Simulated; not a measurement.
Functionals compared on H on the 1x1 (100) surface of rock-salt TiN (cut with top plane N + Ti), one in a 2x2 cell, started at the site 'top Ti', in the program (plane waves, PAW). The structure was relaxed with PBE; the other rows are single points on it, each with its references at the same level. Cutoff 420 eV (500 eV for r2SCAN).

Host crystal: rock-salt TiN, a metal or without a clear band gap (PBE).

Model: 33-atom slab, 6.5 Å thick at the start under the adsorbate (thin: gaps and levels are the slab's own), 5x5x1 mesh, Fermi-Dirac 0.1 eV, dipole correction, 16 atoms held, the rest relaxed; start symmetry kept, larger cells not searched; no spin, no spin-orbit, no U, no dispersion correction. At the end it is bonded to Ti. In PBE it is, or lies within 0.03 eV of, the lowest of the starts that converged. These notes are the PBE run's. Adsorption energies are against ½ H2(g). A negative adsorption energy means that the adsorbate is more stable on the surface than in its reference.

```tsv
functional	adsorption energy (eV)	work function of the top face (eV)	change of the work function (eV)	rough cost of the single point
PBE	0.33	4.44	1.62	–
RPBE	(withheld)	(withheld)	(withheld)	about 50 core-seconds (a rough figure)
r2SCAN	0.16	4.39	1.67	around 110 core-seconds (rough)
```

Problem. Some entries are withheld; supply them.

Solution. 
- RPBE, adsorption energy (eV): 0.36
- RPBE, work function of the top face (eV): 4.30
- RPBE, change of the work function (eV): 1.67

The program is a code for electronic structure.
